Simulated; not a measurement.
# Convergence study of the plane-wave cutoff for Lu (P-3m1, 2 atoms in the cell)

```
Lu
1.0
    1.74125    -3.01593     0.00000
    1.74125     3.01593     0.00000
    0.00000     0.00000     5.52225
Lu
2
Direct
  0.33333   0.66667   0.25905
  0.66667   0.33333   0.75000
```

Level of theory: PBE (plane waves, PAW).

Base settings: basis.ecutwfc = 30.9 Ry; kpoints.mp_grid.grid = 11 11 6; hamiltonian.xc = pbe; hamiltonian.pseudopotentials = {kind: paw} (the program's default PAW files); scf.occupations.method = gaussian; scf.occupations.width = 0.0073 Ry.

The second cell is the first with its lattice scaled by 0.98.

The mesh stays at the base's, so the ladder's end is converged at best in this setting alone.

The first pressure column holds the program's estimate of the finite-basis (Pulay) stress, which hides part of the cutoff error; the other is without it.

Only quantities that move along the ladder and can be compared are tabulated.

The count of work is k-points × plane waves × bands × iterations; it is no time. 

The starting cell has typed, rounded lattice constants, without a prior relaxation at this level. Its lattice was rescaled by up to half a per cent. One atom was moved a little off its site on purpose.

```csv
basis.ecutwfc,free energy less the last step's (meV/atom),energy of the compressed cell less the first (meV/atom),pressure (GPa),pressure without the Pulay estimate (GPa),largest difference of a force vector from the last step's (eV/Å),count of work / last
10.7 Ry,49268.32,-189.15,-17.12,-939.15,1.877,0.066
12.5 Ry,21479.48,63.43,-4.74,-431.47,0.742,0.072
14 Ry,11139.98,-45.14,-0.27,-264.33,0.222,0.078
15.4 Ry,5514.32,24.43,3.45,-167.53,0.078,0.094
16.9 Ry,2284.01,2.08,0.11,-91.47,0.068,0.11
18.4 Ry,796.28,22.31,0.75,-40.42,0.069,0.11
21.7 Ry,47.46,17.31,0.13,-3.21,0.003,0.14
24.6 Ry,6.41,17.74,0.16,-0.05,0.000,0.15
27.9 Ry,2.86,17.59,0.15,0.07,0.000,0.23
30.9 Ry,1.23,17.53,0.14,0.10,0.000,0.30
33.8 Ry,0.56,17.52,0.14,0.13,0.000,0.27
37.1 Ry,0.32,17.51,0.14,0.14,0.000,0.31
41.5 Ry,0.21,17.50,0.14,0.14,0.000,0.32
46.3 Ry,0.17,17.51,0.14,0.14,0.000,0.43
54 Ry,0.10,17.51,0.14,0.14,0.000,0.56
61.7 Ry,0.07,17.51,0.14,0.14,0.000,0.68
74.2 Ry,0.00,17.50,0.14,0.14,0.000,1.0
```

Coarsest basis.ecutwfc that holds the pressure within 0.1 GPa of the last step, with all finer ones: 21.7 Ry, at 0.14 of the last step's count of work; the step before is off by 0.60 GPa.

Coarsest basis.ecutwfc that holds the pressure without the Pulay estimate within 1 GPa of the last step, with all finer ones: 24.6 Ry, at 0.15 of the last step's count of work; the step before is off by 3.3 GPa.

Coarsest basis.ecutwfc that holds the free energy within 5 meV/atom of the last step, with all finer ones: 27.9 Ry, at 0.23 of the last step's count of work; the step before is off by 6.4 meV/atom.

The energy difference between the two cells stays within 1 meV/atom of the last step's from 21.7 Ry on, the total only from 33.8 Ry on: much of the error is common to both cells and cancels.

At the lowest cutoff the pressure without the Pulay estimate lies 939 GPa under the last step's, the usual sign of Pulay stress in an incomplete plane-wave basis.

Keys are those of the program.
